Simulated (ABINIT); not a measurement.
A working ABINIT input for Sc2Si2O7 (C2/m, 11 atoms in the cell) (DFT, PBEsol, plane waves, norm-conserving pseudopotentials (PseudoDojo nc-sr-04 PBEsol standard)):

```
# Sc2Si2O7, PseudoDojo nc-sr-04 PBEsol standard
pp_dirpath "./"
pseudos "O.upf, Sc.upf, Si.upf"
acell 5.3503507595 5.3503507595 4.6820001411 Angstrom
rprim
         0.6077171659   -0.7941535408    0.0000000000
         0.6077171659    0.7941535408   -0.0000000000
        -0.2210377977   -0.0000000000    0.9752652419
natom 11
ntypat 3
znucl 8 21 14
typat 1 1 1 1 1 1 1 2 2 3 3
xcart
         1.3122494837    1.3392848000    0.9757952304
         4.1558515163    1.3392848000    3.5903967696
         4.1558515163   -1.3392848000    3.5903967696
         1.3122494837   -1.3392848000    0.9757952304
        -0.5174495000   -0.0000000000    2.2830960000
         1.8123250008   -0.0000000000    3.2913111936
         3.6557759992   -0.0000000000    1.2748808064
         3.2515000000   -1.6193788800    0.0000000000
         3.2515000000    1.6193788800   -0.0000000000
         1.0326122224   -0.0000000000    1.8650154605
         4.4354887776   -0.0000000000    2.7011765395
      Angstrom
ecut 84 Ry
occopt 7
tsmear 0.00999582
nband 46
kptopt 1
ngkpt 2 2 3
nshiftk 1
shiftk 0 0 0
nstep 80
tolvrs 1.0e-12
prtwf 0
prtden 0
enunit 2
```

The run converged in 19 iterations: free energy E − TS -6020.63 eV; top of the valence band (on the code's own zero) 3.34 eV; gap on the k-point mesh 4.39 eV; pressure 0.10 GPa; largest force (vector length) 0.455 eV/Å. Each of these slips is then made, one at a time:

(1)
```diff
-nband 46
+nband 35
```

(2)
```diff
+cellcharge -1
-nband 46
+nband 47
```

Question: What happens in each case?

Answer: 
(1) Too few bands. The program stopped before any SCF iteration.
```
Initialization of occ variables with occopt: 7
There are not enough bands to get charge balance right with nelect:  7.2000E+01
Action: modify input file
(check the pseudopotential charges, the variable cellcharge, the variable jellslab,
and the declared number of bands, nband)
```

(2) An unintended net charge. The run converged in 18 iterations without an error; against the sound input the pressure goes from 0.10 to 15.99 GPa, the largest force goes from 0.455 to 0.770 eV/Å and no clean gap remains on the mesh (levels overlap or are partly filled), against 4.39 eV before. The extra electron sits in the conduction band. The pressure of a charged periodic cell depends on the uniform compensating background and on the code's zero of potential, so the new value is no physical pressure of the crystal.

The starting cell comes from a database of published, mostly measured structures (it also holds non-ambient and calculated ones), without a prior relaxation at this level.

Left out of this page: 3 runs of the series outside the window shown, repeating another row's setting, or not comparable; 1 run of the series stopped by limits of time or memory.
